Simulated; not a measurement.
Band offsets of AlP less Si at a (110) junction, both in the zinc blende type on the lattice of Si strained by -2 %, plain interfaces, from a 7/7 superlattice relaxed at PBE. Every level ran on that geometry; hybrids on coarser meshes.

Methods: PBE (plane waves to 420 eV, PAW); HSE06 (plane waves to 420 eV, PAW). Geometries and values that name no level are of the first. Spin–orbit coupling is left out; PBE gaps are too small against experiment. Its k-point mesh 6×5×1, Fermi–Dirac width 0.01 eV. HSE06 ran on meshes of its own (5×4×5, 5×3×1); its edges and gaps are taken over the mesh and over extra points off it, mostly where PBE has its edges.

| level | valence offset (eV) | conduction offset (eV) | alignment |
|---|---|---|---|
| PBE | -0.92 | +0.03 | – |
| HSE06 edges, PBE line-up | ? | ? | – |
| HSE06 | ? | ? | – |

Q: What belongs in the gaps?

A: 
- HSE06 edges, PBE line-up, valence offset (eV): -1.05
- HSE06 edges, PBE line-up, conduction offset (eV): +0.02
- HSE06, valence offset (eV): -1.04
- HSE06, conduction offset (eV): +0.02

Against the last row, PBE's valence offset differs by +0.12 eV and its conduction offset by +0.01 eV (PBE less that row).
